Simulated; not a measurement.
A geometry from early in the relaxation of a constructed model of the (110) surface of bcc Mo, a layer of Ge in place of the second plane (bottom of the slab: a bare face, its two planes held).

```
CELL_PARAMETERS angstrom
      2.73735     0.00000     0.00000
     -0.91245     2.58080     0.00000
      0.00000     0.00000    27.00000
ATOMIC_POSITIONS crystal
  Mo 0.50000 0.50000 0.30061
  Mo 0.00000 0.00000 0.38339
  Mo 0.50000 0.50000 0.46560
  Mo 0.00000 0.00000 0.54679
  Ge 0.50000 0.50000 0.62727
  Mo 0.00000 0.00000 0.70416
```

Model: 6-atom slab, 10.8 Å thick at the start with caps and adatoms (thin: gaps and levels are the slab's own), 14x14x1 mesh, Fermi-Dirac 0.1 eV, dipole correction, one frame; held to the start's symmetry, so lower structures may exist; no spin, no spin-orbit, no U.

Which of the free atoms feel forces over three tenths of the largest in PBE, and what are they? Held atoms (counted from 1): 1, 2.



```csv
atom,Fx (eV/Å),Fy,Fz
Mo4,0.00,0.00,0.22
```
